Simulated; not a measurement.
Worked example: relaxation of cell and atoms of black phosphorus (P1 after random displacements, 4 atoms in the cell).

Method of the run: PBE (plane waves, PAW).

```xyz
4
Lattice="1.6550 -5.2400 0.0000 1.6550 5.2400 0.0000 0.0000 0.0000 4.3800" Properties=species:S:1:pos:R:3 pbc="T T T"
P      1.6511     4.1904     4.0201
P      1.6508     1.0751     1.8010
P      1.6295    -1.0735     2.5628
P      1.6886    -4.1919     0.3761
```

Reference input (self-consistent single point, DFT, PBE, plane waves, default PAW files): kpoints.mp_grid.grid = 5 5 4; hamiltonian.xc = pbe; hamiltonian.pseudopotentials = {kind: paw} (the program's default PAW files); scf.occupations.method = fermi_dirac; scf.occupations.width = 0.0015 Ry. This run's input differs from it in these lines:

```diff
@@ -17,2 +17,4 @@
   occupations: { method: fermi_dirac, width: 0.0015 Ry }
+relax:
+  cell: {}
 output:
```

Output (repeated stretches shortened):

```
   [... SCF lines of the steps left out ...]
relax step   1: F+E_penalty+E_count = -3022.57602106 eV  Δ(F+E_penalty+E_count) = +0.000e0 eV  max|allowed force component| = 8.003e-1 eV/Å  Δτ_max = 0.0000 Å  P = +3.686 GPa  Ω = 75.968 Å³  (6 SCF iters, dr2 threshold 1.00e-7 eV, accepted)
relax step   2: F+E_penalty+E_count = -3022.64555131 eV  Δ(F+E_penalty+E_count) = -6.953e-2 eV  max|allowed force component| = 3.589e-1 eV/Å  Δτ_max = 0.0677 Å  P = +1.339 GPa  Ω = 81.418 Å³  energy of the carried Pulay correction = -7.174e-4 eV  (6 [...]
   [... lines left out ...]
relax step  17: F+E_penalty+E_count = -3022.66308869 eV  Δ(F+E_penalty+E_count) = -4.730e-6 eV  max|allowed force component| = 4.264e-3 eV/Å  Δτ_max = 0.0025 Å  P = -0.002 GPa  Ω = 84.042 Å³  energy of the carried Pulay correction = -9.944e-5 eV  (8 [...]
relax step  18: F+E_penalty+E_count = -3022.66327908 eV  Δ(F+E_penalty+E_count) = -1.904e-4 eV  max|allowed force component| = 4.377e-3 eV/Å  Δτ_max = 0.0000 Å  P = +0.001 GPa  Ω = 84.042 Å³  stress off target by 2.65e-2 GPa  SCF on the basis [...]
basis re-selected at this cell: Δ(F+E_penalty+E_count) = -1.904e-4 eV, ΔP = +0.003 GPa vs the last step
Stability not checked: this state was not tested for a lower state beside it, because too few of the mixer's solves of this state at the end of the SCF gave a …
Free energy (F): -3022.663279 eV
Internal energy: -3022.663279 eV  (E = F + TS)
E sigma→0 (E₀):  -3022.663279 eV
Entropy (-TS):   -0.000000 eV (-0.000 meV/atom)
Fermi energy:    6.531805 eV
--- Forces (eV/Å), atoms counted from 1 ---
  atom   1  P     -0.00020781     0.00437743     0.00321632
   [... lines left out ...]
  cell:  # Å, volume = 84.0422 Å³
   [... lines left out ...]
    - [1.255949196970334e-5, 0.10817060214082118, 4.5048642438985045]
  atoms:
    - { symbol: P, position: [0.09498449965783198, 0.9050764458023345, 0.9258819310092246] }
    - { symbol: P, position: [0.4049061386512979, 0.5950632686701645, 0.4045370902146753] }
    - { symbol: P, position: [0.5950702593473285, 0.4049917523993439, 0.595454277001255] }
    - { symbol: P, position: [0.9050391053646893, 0.09486853614930474, 0.07412770177484582] }
```

The run converged.  The full log also holds: “iter 5 did not close the SCF: its close was put off for the readings that it lacked (scf_convergence_deferred on its scf_iter line)”. The full log also holds: “iter 5 did not close the SCF: its close was put off for the readings that it lacked (scf_convergence_deferred on its scf_iter line)”.

Summary of the result:
Free energy E − TS (on the zero of these files): -3022.6633 eV
Gap on the k-point mesh: 0.44 eV (the 5 × 5 × 4 mesh skips the zone-boundary point Z, where black phosphorus has its smallest gap, so the full PBE gap can be clearly smaller)
Pressure: 0.00 GPa
Largest force (vector length): 0.005 eV/Å
Final cell: a = 5.844 Å, b = 5.844 Å, c = 4.506 Å, α = 87.41°, β = 92.59°, γ = 146.85°
Final volume per atom: 21.01 Å³
Relaxation steps: 18

The starting cell has typed, rounded lattice constants, without a prior relaxation at this level. Its atoms were displaced at random from the sites of space group no. 64. Black phosphorus is layered, and PBE without a dispersion correction binds the layers too weakly, so the relaxed spacing between them comes out too large. The program's pressure includes its estimate of the finite-basis (Pulay) stress.

Cost on one core of a shared machine: roughly 2 min.

Keys are those of the program.
